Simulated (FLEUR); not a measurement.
FLEUR run on V₂AsC (P6_3/mmc, 8 atoms in the cell): self-consistent single point.

Level of theory: LDA (Vosko-Wilk-Nusair), all-electron FLAPW (FLEUR), scalar-relativistic valence.

The change in words: lattice scaled by 0.98. Reference geometry:
```
V2AsC
1.0
    3.11431     0.00000     0.00000
   -1.55716     2.69707     0.00000
    0.00000     0.00000    11.25159
V As C
4 2 2
Cartesian
  1.55716   0.89902   6.65993
  0.00000   1.79805   4.59166
  0.00000   1.79805   1.03413
  1.55716   0.89902  10.21746
  1.55716   0.89902   2.81290
  0.00000   1.79805   8.43869
  0.00000   0.00000   5.62580
  0.00000   0.00000   0.00000
```

Reference input (self-consistent single point, DFT, LDA (Vosko-Wilk-Nusair), all-electron FLAPW (FLEUR), scalar-relativistic valence): Kmax = 4.6 1/bohr; GmaxXC = 18.4 1/bohr; xcFunctional = vwn; jspins = 1; l_soc = F; mode = hist; fermiSmearingEnergy = 0.00367493 Htr; mesh (inpgen div1-3) = 9 9 2; inpgen gamma flag = true; Gmax = 18.4 1/bohr; numbands = 0; maxIterBroyd = 15. This run's input differs from it in these lines:

```diff
@@ -3,5 +3,5 @@
 &input film=f /
-5.8851934306 -0.0000001075 0.0000000000
--2.9425966222 5.0967270708 0.0000000000
-0.0000000000 0.0000000000 21.2624235666
+5.7674902310 -0.0000001729 0.0000000000
+-2.8837449657 4.9947931426 0.0000000000
+0.0000000000 0.0000000000 20.8371747173
 1.0
@@ -50,5 +50,5 @@
          <bravaisMatrix>
-            <row-1>    5.8851934306000002    -0.0000001075000000     0.0000000000000000</row-1>
-            <row-2>   -2.9425966222000000     5.0967270708000001     0.0000000000000000</row-2>
-            <row-3>    0.0000000000000000     0.0000000000000000    21.2624235665999990</row-3>
+            <row-1>    5.7674902310000000    -0.0000001729000000     0.0000000000000000</row-1>
+            <row-2>   -2.8837449657000001     4.9947931425999998     0.0000000000000000</row-2>
+            <row-3>    0.0000000000000000     0.0000000000000000    20.8371747173000017</row-3>
          </bravaisMatrix>
```

Log, with long lists cut:

```
 Iteration:     1   Distance:      22.68315597 me/bohr^3
 Iteration:     2   Distance:      18.70948909 me/bohr^3
 Iteration:     3   Distance:       7.82358548 me/bohr^3
 Iteration:     4   Distance:       6.59657630 me/bohr^3
 Iteration:     5   Distance:       4.91198337 me/bohr^3
   [... 11 lines left out ...]
 Iteration:    17   Distance:       0.00014189 me/bohr^3
 Iteration:    18   Distance:       0.00004523 me/bohr^3
 Iteration:    19   Distance:       0.00002666 me/bohr^3
 Iteration:    20   Distance:       0.00000648 me/bohr^3
 Reset of history
 Run finished successfully
 Stop message:
   Structural relaxation: new displacements generated

[file out, last iteration]
             iter=     21
[...]
          total density-effective poten   -1.3336592068E+04
          total charge density-energy d   -3.4621959128E+02
 Updated energy parameters for spin:           1
[...]
 fermi energy and band-weighting factors:

[...]
FERMIE:
          first approx. to ef    (T=0)  :   0.493905 htr   (energy of the highest occ. eigenvalue)
          number of occ. states  (T=0)  :       1085
          first approx. to seigv (T=0)  : -41.769362 htr
          sum of weights of occ. states :  45.006173
          sum of semicore charge        :   0.000000 e
FERHIS:  Fermi-Energy by histogram:
          bandgap                     :   0.000315 htr
   [... lines left out ...]
          charge neutrality (T=0)     :   0.012346    (zero if the highest occ. eigenvalue is "entirely" occupied)
     EF_NEWTON:  Adjust Fermi-Energy by Newton-Method.
 Direct bandgap for spin            1 :    6.8488406419101033E-003  Htr
 ---->    free energy=                     -8381.6898129183 htr
   [... lines left out ...]
 TOTAL FORCE FOR ATOM TYPE=  1  X= -2.884   Y=  1.665   Z= -8.503
                       FX_TOT= 0.000000 FY_TOT= 0.000000 FZ_TOT=-0.002384
 TOTAL FORCE FOR ATOM TYPE=  2  X= -2.884   Y=  1.665   Z=  5.209
                       FX_TOT= 0.000000 FY_TOT= 0.000000 FZ_TOT= 0.000000
 TOTAL FORCE FOR ATOM TYPE=  3  X=  0.000   Y=  0.000   Z= 10.419
                       FX_TOT= 0.000000 FY_TOT= 0.000000 FZ_TOT= 0.000000
```

The run converged in 20 iterations. FLEUR gives forces in its relaxation mode, with a further iteration, so its stop message speaks of a relaxation. Against the reference run the free energy falls by 15.1 meV/atom and the largest force goes from 0.459 to 0.123 eV/Å.

The starting cell comes from a database of computed structures (which also holds hypothetical and non-ambient phases and stackings), without a prior relaxation at this level. For this run, on top of that: lattice scaled by 0.98. Spin polarisation is off, so a magnetic state, if there is one, cannot be reached. Values depend on the basis (sphere radii, cutoffs, local orbitals), which need not be converged. The log's line on a gap gives a spacing of levels on this mesh, which the program prints for metals too.

Cost on one core of a shared machine: roughly 5 min.
